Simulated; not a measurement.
**Response to strain in ZnCu**

The parent structure is ZnCu in the CsCl type structure (space group Pm-3m, No. 221; a = 2.9642 Å; relaxed with 0.1 eV smearing). Axes: x, y, z lie along the cube axes.

Strains are applied to the cell and any free atomic positions relax; under biaxial strain the out-of-plane vector relaxes too.

The values are results of Kohn–Sham DFT with the PBE functional, run with PAW and 420 eV plane waves, no SOC, not measurements.

Candidates:
(a) biaxial strain −0.42 %, plane normal [111], relaxed out of plane
(b) biaxial strain −2.08 %, plane normal [111], relaxed out of plane
(c) biaxial strain +0.83 %, plane normal [111], relaxed out of plane

Notes on the quantities. energy relative to the base: free energy F.

Task: Order them by energy relative to the base, highest first.

Result: (b) biaxial strain −2.08 %, plane normal [111], relaxed out of plane (+9.6 meV/atom), (c) biaxial strain +0.83 %, plane normal [111], relaxed out of plane (+1.4 meV/atom), (a) biaxial strain −0.42 %, plane normal [111], relaxed out of plane (+0.4 meV/atom)

Whether these cells are dynamically stable was not tested. All final runs are without spin polarisation.
